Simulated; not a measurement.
The reference is WC (space group P-6m2, No. 187; a = 2.922 Å, c = 2.846 Å; relaxed with 0.1 eV smearing). Axes: x lies along a and z along c of the hexagonal cell.

All numbers come from PBE, scalar-relativistic without spin-orbit coupling.

Perturbation: the cell is compressed by 3.00 % along x with no lateral relaxation; the atoms relax in the strained cell.

### Question
Predict the new stress and energy relative to the base.

### Answer
The stress (xx, yy, zz, yz, xz, xy; compression positive) is (23.4, 7.2, 5.5, 0.0, 0.0, 0.0) GPa; the energy rises by 22 meV/atom.

No phonon test of stability was made. The final runs are not spin-polarised.
